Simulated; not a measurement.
CdS, response to strain

Take CdS in the zinc blende structure (space group F-43m, No. 216; a = 5.927 Å) as the base. Axes: x, y, z lie along the cube axes.

Strains are applied to the cell and any free atomic positions relax.

All numbers come from PBE (PAW, scalar-relativistic without spin-orbit coupling).

Notes on the quantities. energy relative to the base: free energy F.

```tsv
uniaxial strain ε_zz (%)	energy relative to the base (meV/atom)
-3	5.0
-2.5	?
-2	2.2
-1.5	1.2
-1	0.5
-0.5	0.1
0	0.0
```

### Question
Fit ΔE = Aε² + Bε³ (ε in %) to the rows shown and predict the withheld row.

### Answer
Least squares on the printed values gives A = 0.518 and B = -0.013 meV/atom (largest residual 0.0 meV/atom); this predicts 3.4 meV/atom, and the run gives 3.4 meV/atom, in agreement.

Stability against distortions was not tested.
